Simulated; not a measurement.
Migration barriers: Al-vacancy pair in bcc W, neutral cell

Consider Al-vacancy pair (Al on one host W site, one W site vacant) in bcc W, neutral cell. The numbers are results of PBE, PAW (plane waves to 420 eV), not measurements.

Cell of 36 host sites held at the relaxed PBE lattice; a 2×2×3 k-point mesh shifted by half a step; Fermi-Dirac width 0.10 eV, spin-restricted; finite-size errors left in. The cell is 3×3×2 conventional cells, so along its short axis the W atom that hops starts between the Al atom and that atom's periodic image (the two Al neighbours listed), and the vacancy ends between them. The W hop's barriers are thus those of a row of close pairs, not of an isolated one. No zero-point or tunnelling terms. Spin-orbit coupling is left out. Forms of the defect that were not tried may lie lower.

Barriers: single points on a 3×3×5 k-point mesh shifted by half a step at the bands' geometries (they differ from the bands' own by up to 0.12 eV, and are uncertain by about as much).

```
Route                                                                                               Start site over the lowest site run (eV)  Hop (Å)  Forward barrier (eV)  Backward barrier (eV)                                                                  Neighbours at the start                             Neighbours at the saddle                        Saddle order  Forward, on the band's own sampling (eV)
--------------------------------------------------------------------------------------------------  ----------------------------------------  -------  --------------------  ---------------------  ---------------------------------------------------------------------------------------  ---------------------------------------------------  ----------------------------------  ----------------------------------------
direct exchange of Al with the vacancy (Al-vacancy distance between ideal sites 2.76 Å throughout)                                      0.00     2.41                  0.56                   0.56    3 W at 2.75, 3 W at 2.81, W at 2.92, 2 W at 3.05, W at 3.08, 2 W at 3.26, W at 3.29 Å              4 W at 2.68, 2 W at 2.70, 6 W at 3.42 Å  not checked, on a symmetry element                                      0.60
a nearby W atom hops onto the vacant site (Al-vacancy distance between ideal sites 2.76 → 3.18 Å)                                       0.00     2.72                  1.98                   1.40  Al at 3.08, Al at 3.29; 2 W at 2.75, W at 2.76, 4 W at 2.77, 2 W at 3.16, 2 W at 3.19 Å  Al at 2.70; 3 W at 2.68, 2 W at 2.73, 3 W at 3.30 Å  not checked, on a symmetry element                                      1.87
```

Paths come from CI-NEB runs. Of the routes that converged and passed our checks, the lowest saddle point lies 0.56 eV above the lowest of the sites run (direct exchange of Al with the vacancy (Al-vacancy distance between ideal sites 2.76 Å throughout)); other sites, such as split forms, and other routes may lie lower. A band can be held on a symmetry element, so unchecked saddle points there may be too high.

The whole set of runs took around 4 core-hours (rough).
